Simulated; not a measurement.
CdGa2Se4 (space group I-4, No. 82)

```cif
data_CdGa2Se4
_chemical_formula_sum 'Se4 Ga2 Cd1'
_space_group_name_H-M_alt 'P 1'
_space_group_IT_number 1
_cell_length_a 6.88118
_cell_length_b 6.88118
_cell_length_c 6.88118
_cell_angle_alpha 129.523
_cell_angle_beta 129.523
_cell_angle_gamma 74.171
loop_
_space_group_symop_operation_xyz
  'x, y, z'
loop_
_atom_site_label
_atom_site_type_symbol
_atom_site_fract_x
_atom_site_fract_y
_atom_site_fract_z
_atom_site_occupancy
Se1 Se 0.39951 0.41032 0.53414 1
Se2 Se 0.58968 0.12383 0.98919 1
Se3 Se 0.87617 0.86537 0.46586 1
Se4 Se 0.13463 0.60049 0.01081 1
Ga1 Ga 0.75000 0.25000 0.50000 1
Ga2 Ga 0.50000 0.50000 0.00000 1
Cd1 Cd 0.00000 0.00000 0.00000 1
```

Computed with PBE, spin-orbit coupling left out. Settings: 8×8×8 k-points, 0.05 eV Fermi–Dirac smearing.

```json
{
 "volume_per_atom": "27.00 Å³",
 "density": "4.99 g/cm³",
 "band_gap": "1.34 eV, direct at Γ",
 "electron_mass": "0.17 mₑ along c, 0.13 mₑ across",
 "total_energy": "-5385.886 eV/atom (σ→0; compares only within this code and set-up)"
}
```

Effective masses come from finite differences of ±0.01 Å⁻¹. Stability against distortions was not tested.
